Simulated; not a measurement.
Results of PBE0 (PAW) for HgBr (I4/mmm, No. 139).

Settings: plane-wave cutoff 500 eV, 6×6×6 k mesh, gaussian smearing 0.02 eV, scalar-relativistic PAW data made under PBE.

Cell (relaxed with r²SCAN):

```xyz
4
Lattice="-2.3682 2.3682 5.6387 2.3682 -2.3682 5.6387 2.3682 2.3682 -5.6387" Properties=species:S:1:pos:R:3 pbc="T T T"
Hg     0.0000     0.0000     9.9858
Hg     0.0000     0.0000     1.2915
Br     0.0000     0.0000     7.4153
Br     0.0000     0.0000     3.8620
```

What does this level give for the band gap?


band gap: 3.73 eV (on the SCF k mesh)

Note: cell and atoms aren't relaxed at this level (largest force component 0.13 eV/Å, pressure 0.4 GPa).

Spin–orbit coupling is not included; with these elements it can move the gap by several tenths of an eV or more.

It cost very roughly 10 core-minutes of CPU time.
